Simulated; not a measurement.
This concerns the energy of configuration A over configuration B. The value is E(A) − E(B).

Cell A: a cell of composition C48, 3.46 g/cm³, hexagonal diamond (lonsdaleite) strained in plane, with a, b and their angle held at those of C (diamond, Fd-3m); spin state with PBE: run without spin, k-point mesh 10×10×1.
```xyz
48
Lattice="2.5255 0.0000 0.0000 -1.2627 2.1871 0.0000 0.0000 0.0000 50.1567" Properties=species:S:1:pos:R:3 pbc="T T T"
C      0.0000     0.0000    -0.0007
C      0.0000     1.4581     0.5232
C      0.0000     1.4581     2.0891
C      0.0000     0.0000     2.6130
C      0.0000     0.0000     4.1790
C      0.0000     1.4581     4.7029
C      0.0000     1.4581     6.2689
C      0.0000     0.0000     6.7928
C      0.0000     0.0000     8.3587
C      0.0000     1.4581     8.8826
C      0.0000     1.4581    10.4486
C      0.0000     0.0000    10.9725
C      0.0000     0.0000    12.5385
C      0.0000     1.4581    13.0624
C      0.0000     1.4581    14.6283
C      0.0000     0.0000    15.1522
C      0.0000     0.0000    16.7182
C      0.0000     1.4581    17.2421
C      0.0000     1.4581    18.8081
C      0.0000     0.0000    19.3320
C      0.0000     0.0000    20.8979
C      0.0000     1.4581    21.4218
C      0.0000     1.4581    22.9878
C      0.0000     0.0000    23.5117
C      0.0000     0.0000    25.0776
C      0.0000     1.4581    25.6016
C      0.0000     1.4581    27.1675
C      0.0000     0.0000    27.6914
C      0.0000     0.0000    29.2574
C      0.0000     1.4581    29.7813
C      0.0000     1.4581    31.3472
C      0.0000     0.0000    31.8711
C      0.0000     0.0000    33.4371
C      0.0000     1.4581    33.9610
C      0.0000     1.4581    35.5270
C      0.0000     0.0000    36.0509
C      0.0000     0.0000    37.6168
C      0.0000     1.4581    38.1407
C      0.0000     1.4581    39.7067
C      0.0000     0.0000    40.2306
C      0.0000     0.0000    41.7966
C      0.0000     1.4581    42.3205
C      0.0000     1.4581    43.8864
C      0.0000     0.0000    44.4103
C      0.0000     0.0000    45.9763
C      0.0000     1.4581    46.5002
C      0.0000     1.4581    48.0662
C      0.0000     0.0000    48.5901
```

Cell B: a cell of composition C48, 3.50 g/cm³, unstrained diamond, with a, b and their angle held at those of C (diamond, Fd-3m); spin state with PBE: run without spin, k-point mesh 10×10×1.
```
C
1.0
    2.52548     0.00000     0.00000
   -1.26274     2.18713     0.00000
    0.00000     0.00000    49.48910
C
48
Direct
  0.00000   0.00000   0.00000
  0.33333   0.66667   0.01042
  0.33333   0.66667   0.04167
  0.66667   0.33333   0.05208
  0.66667   0.33333   0.08333
  0.00000   0.00000   0.09375
  0.00000   0.00000   0.12500
  0.33333   0.66667   0.13542
  0.33333   0.66667   0.16667
  0.66667   0.33333   0.17708
  0.66667   0.33333   0.20833
  0.00000   0.00000   0.21875
  0.00000   0.00000   0.25000
  0.33333   0.66667   0.26042
  0.33333   0.66667   0.29167
  0.66667   0.33333   0.30208
  0.66667   0.33333   0.33333
  0.00000   0.00000   0.34375
  0.00000   0.00000   0.37500
  0.33333   0.66667   0.38542
  0.33333   0.66667   0.41667
  0.66667   0.33333   0.42708
  0.66667   0.33333   0.45833
  0.00000   0.00000   0.46875
  0.00000   0.00000   0.50000
  0.33333   0.66667   0.51042
  0.33333   0.66667   0.54167
  0.66667   0.33333   0.55208
  0.66667   0.33333   0.58333
  0.00000   0.00000   0.59375
  0.00000   0.00000   0.62500
  0.33333   0.66667   0.63542
  0.33333   0.66667   0.66667
  0.66667   0.33333   0.67708
  0.66667   0.33333   0.70833
  0.00000   0.00000   0.71875
  0.00000   0.00000   0.75000
  0.33333   0.66667   0.76042
  0.33333   0.66667   0.79167
  0.66667   0.33333   0.80208
  0.66667   0.33333   0.83333
  0.00000   0.00000   0.84375
  0.00000   0.00000   0.87500
  0.33333   0.66667   0.88542
  0.33333   0.66667   0.91667
  0.66667   0.33333   0.92708
  0.66667   0.33333   0.95833
  0.00000   0.00000   0.96875
```

All numbers come from an electronic-structure code, plane waves with PAW, its PAW set soft_1, cutoff 420 eV, 500 eV for r2SCAN. The structures are at rest with PBE, within the held lattices; other levels are single points on them. HSE06 runs on coarser k-point meshes, mended by the PBE difference between the two meshes. Neutral cells; Fermi-Dirac smearing of at most 0.05 eV in the solids, energies taken to zero width. The lattices are those relaxed with PBE or held as stated, so at other levels the solids can be strained, which adds to the spread. Larger cells are relaxed from a start prepared with the learned potential CHGNet, on a coarser mesh till forces fall under 0.03 eV/Å, which some starts already meet. A dispersion term (D3(BJ), or D4 for r2SCAN) was computed beside these levels and is taken off wherever the name lacks it. Static lattices, no vibrational contributions. The structures are the rest points that the relaxations reached, not proven lowest. Values are for these cell sizes. Cell A has symmetry P6₃/mmc and got no random move, so less symmetric positions, which may lie lower, weren't tried. Cell B has symmetry Fd-3m.

Problem. What is the computed value (r2SCAN)?

Solution. 1.47 eV for A less B, so B lies lower.

Problem. What do the other levels give, and how wide is the spread?

Solution. 
```tsv
Functional	value (eV)	less r2SCAN
PBE	1.24	-0.23
HSE06	1.53	0.06
```

The levels span 0.29 eV, from PBE (1.24) to HSE06 (1.53).
